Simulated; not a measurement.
H-capped wurtzite GaN nanowire along [0001], 48 atoms a period besides the caps.

Levels: PBE (plane waves to 420 eV, PAW); PBE with spin-orbit coupling. Unmarked values and the geometry are of the first. Mesh 1×1×6. No spin polarisation. One-dimensional cell, images about 11 Å apart. An idealised model, cut from the bulk lattice. It keeps the symmetry and period of its start, so it need not be a minimum against all distortions.

```
Item                                                                                      Value
---------------------------------------------------------  ------------------------------------
period along the axis (72 atoms)                                                        5.265 Å
largest distance between nuclei across the axis                                         12.87 Å
energy over the bulk wurtzite GaN and H2 molecule          -18 meV per atom other than the caps
PBE gap                                                                    3.41 eV, direct at Γ
electron mass along the axis (PBE)                                                      0.48 mₑ
hole mass along the axis (PBE)                                                           1.9 mₑ
valence and conduction edges under the vacuum level (PBE)                      5.90 and 2.49 eV
PBE+SOC gap at this geometry                                                            3.41 eV
```
